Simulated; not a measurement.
Band offset of MgTe/CdTe (001) on MgTe by the potential line-up, from a (001) superlattice of 4 double layers of MgTe and 8 of CdTe (both in the zinc blende type), in-plane lattice that of MgTe; the cell holds Mg4Te12Cd8 (MgTe held in this type, which need not be the stable form). Offsets are the edge of CdTe less that of MgTe.

Methods: PBE (plane waves to 420 eV, PAW); HSE06 (plane waves to 420 eV, PAW). Geometries and values that name no level are of the first. Scalar-relativistic, without spin–orbit coupling; with elements this heavy it can move edges by tenths of an eV. Its k-point mesh 5×5×1, Fermi–Dirac width 0.01 eV. HSE06 ran on meshes of its own (4×4×3); its edges and gaps are taken over the mesh and over extra points off it, mostly where PBE has its edges.

```tsv
quantity (eV)	MgTe	CdTe
valence edge over the bulk's mean potential (HSE06)	-0.962	-0.540
conduction edge over the same (HSE06)	2.208	0.882
```

In the superlattice the mean electrostatic potential energy in CdTe lies +0.244 eV against that in MgTe (PBE).

Problem. Work out the offsets and the type of alignment.

Solution. Valence: -0.540 − (-0.962) + (+0.244) = +0.67 eV. Conduction: 0.882 − (2.208) + (+0.244) = -1.08 eV. The junction is type I (straddling).
